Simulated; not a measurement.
O vacancy + Gd on the Hf site + Gd on the Hf site in metastable polar orthorhombic HfO2 (the name describes the start): one set of geometries, relaxed with PBE, evaluated (PAW, plane waves to 420 eV, 500 eV under r2SCAN) with PBE, r2SCAN.

Set-up: 96-site cell; 2×2×2 shifted k-points; start: the O(1) site; Hf 2.15 Å away; Hf 2.16 Å away; charged states image-corrected; no spin–orbit coupling; no Hubbard U; not converged in cell size; relaxed from one start, so a lower configuration may exist; flagged in the runs: a host whose relaxation on this sampling wasn't shown to rest, a strain field that reaches the edge of the cell.

```csv
quantity,PBE,r2SCAN
host gap (eV),4.36,[?]
ε(0/−1) above the VBM (eV),2.87,[?]
"neutral formation energy against hcp Gd, ferromagnetic, hcp Hf, O2 molecule in a box (eV)",5.50,[?]
largest moment on one atom at charge 0 (μB),6.73,[?]
largest moment on one atom at charge −1 (μB),6.70,[?]
```

Task: Given the lower rungs, what does r2SCAN give?

Result: 
- host gap (eV), r2SCAN: 4.88
- ε(0/−1) above the VBM (eV), r2SCAN: 3.18
- neutral formation energy against hcp Gd, ferromagnetic, hcp Hf, O2 molecule in a box (eV), r2SCAN: 6.08
- largest moment on one atom at charge 0 (μB), r2SCAN: 6.80
- largest moment on one atom at charge −1 (μB), r2SCAN: 6.78

The program is a first-principles code.
